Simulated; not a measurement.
The reference is KF in the rock salt structure (space group Fm-3m, No. 225; a = 5.3183 Å). Axes: x, y, z lie along the cube axes.

All numbers come from an electronic-structure code, r2SCAN, PAW, cutoff 500 eV, no spin-orbit coupling.

Strains are applied to the cell and any free atomic positions relax; under stress the whole cell relaxes.

One change was made to it. Results:

| quantity | base | after |
|---|---|---|
| band gap | 6.91 eV | 6.94 eV |
| energy relative to the base (free energy F) | 0 meV/atom | +0.7 meV/atom |

Q: Which change produced these results?
A. isotropic strain −3.00 %
B. uniaxial stress, 1 GPa compression along z
C. isotropic strain +4.79 %

A: B, uniaxial stress, 1 GPa compression along z. For comparison, the band gap in the other runs: isotropic strain −3.00 % gives 7.43 eV; isotropic strain +4.79 % gives 6.21 eV.

Beyond what the load breaks, stability against distortions was not tested.
